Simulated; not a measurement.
# BeS: energy against volume

BeS (zinc blende, F-43m, 13.793 Å³/atom at rest, cube axes along x, y and z) under an equal strain ε along all three axes. LDA in a plane-wave DFT program (PAW, default set), 420 eV, 12×12×12 Γ-centred mesh, Fermi-Dirac smearing 0.05 eV; ions are relaxed within the symmetry of each cell.

Here V stands for volume and E for E less E0.

```
volume (Å³/atom)  E less E0 (meV/atom)  pressure (GPa)
----------------  --------------------  --------------
12.588                               ?               ?
12.981                           16.71            6.93
13.181                            9.27            5.04
13.383                            4.06            3.26
13.587                            1.00            1.58
13.793                            0.00            0.00
14.000                            0.98           -1.49
14.210                            3.86           -2.89
14.423                            8.56           -4.20
14.637                           15.00           -5.43
```

Question: Using the third-order Birch-Murnaghan form, a cubic in V^(-2/3), estimate the missing E at V = 12.588 from the other rows, showing the fit.

Answer: With u = V^(-2/3) - 0.174, the rows have u = 0.007048, 0.005212, 0.003404, 0.001624, -0.000129, -0.001847, -0.003547, -0.005230, -0.006879. Least squares gives E = 0.012 + 79.62·u + 326632·u² - 244033·u³. Residuals (row less fit): -0.003, 0.005, 0.002, -0.002, -0.007, -0.001, 0.010, -0.005, 0.000; standard error 0.007 (degrees of freedom: 5). Its minimum lies at u = -0.000122, so V0 = (0.173878)^(-3/2) = 13.79. There d²E/du² = 653400 and d³E/du³ = -1464000, so B0 = (4/9) × 13.79^(-7/3) × 653400 × 0.160218 = 102 GPa (the last factor turns the table's units into GPa). At the withheld row, u = 0.010797, so E = 0.012 + 79.62 × 0.010797 + 326632 × 0.010797² - 244033 × 0.010797³ = 38.642 meV/atom. The calculation gives 38.71 meV/atom, 0.068 meV/atom above the prediction (0.2 % of the range of E in the table). The row lies outside the fitted rows, so this is an extrapolation. From the scatter of the fitted rows alone, a prediction at this place has a standard error of 0.031 meV/atom, so the miss is 2.2 times that.

Other structures, which can take over under pressure, weren't tried. Rows are the converged runs of the series near zero and its far end; series whose fitted rows scatter by over a few per cent of the range, as at a crossing or softening among them, aren't shown in this form.
